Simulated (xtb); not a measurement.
xtb 6.7.1, GFN2-xTB: Sr(OH)(nacnac)(OH2)2 (CC1=CC(C)=[N](C)->[Sr]([OH])(<-[OH2])(<-[OH2])[N]1C), 31 atoms. The geometry is a generated start, not checked to be a minimum at this level.

```yaml
method: GFN2-xTB
"--acc": 1 (default)
"--etemp (K)": 300 (default)
detailed input (--input): "none: ANC optimiser, Lindh (1995) Hessian, microcycle=20, maxdispl=1.0, hlow=0.01 (default)"
basis_functions: 76
valence_electrons: 76
```

The structure is relaxed from this start with --opt LEVEL for the levels crude, sloppy, loose, lax, normal, tight, vtight, extreme, once each. Up to the end of the extreme run atoms move by at most 2.0 Å along an axis.

Question: Which level is enough to come within 20 meV of the tightest end point?

Answer: lax: 39 cycles against 87, ending 4.6 meV above.

```json
[
 {"level": "crude", "cycles": "1", "energy above the extreme run (meV)": "86", "gradient norm (eV/Å)": "0.14"},
 {"level": "sloppy", "cycles": "1", "energy above the extreme run (meV)": "86", "gradient norm (eV/Å)": "0.14"},
 {"level": "loose", "cycles": "1", "energy above the extreme run (meV)": "86", "gradient norm (eV/Å)": "0.14"},
 {"level": "lax", "cycles": "39", "energy above the extreme run (meV)": "4.6", "gradient norm (eV/Å)": "0.10"},
 {"level": "normal", "cycles": "54", "energy above the extreme run (meV)": "0.63", "gradient norm (eV/Å)": "0.050"},
 {"level": "tight", "cycles": "62", "energy above the extreme run (meV)": "0.19", "gradient norm (eV/Å)": "0.016"},
 {"level": "vtight", "cycles": "83", "energy above the extreme run (meV)": "under 0.01", "gradient norm (eV/Å)": "0.0034"},
 {"level": "extreme", "cycles": "87", "energy above the extreme run (meV)": "—", "gradient norm (eV/Å)": "0.0012"}
]
```
